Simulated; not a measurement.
System: cubic perovskite PbTiO3 (cubic high-temperature phase). Method: LDA (plane waves, PAW).

Run with plane-wave cutoff 520 eV, 6×6×6 k mesh, perturbation theory, no spin polarisation, scalar-relativistic PAW data made under PBE.

Computed at the level's own relaxed cell.

Harmonic phonon frequencies (cm⁻¹; i marks an imaginary mode; at Γ without the LO shift):

```csv
q point,frequencies
Γ,147i 147i 147i 0 0 0 118 118 118 226 226 226 504 504 504
X,37 37 88 88 110 163 163 268 272 283 283 478 478 501 723
M,50i 33 33 45 100 228 228 305 305 423 423 436 439 498 786
```

Imaginary modes appear, so the structure is dynamically unstable at this level.

Note: the relaxation could not lower the start's symmetry, so the cell can be a saddle point above a distorted one; the run finds an imaginary mode (147i cm⁻¹), so the cell is a saddle point at this level.

The program is a quantum-chemistry and plane-wave code.
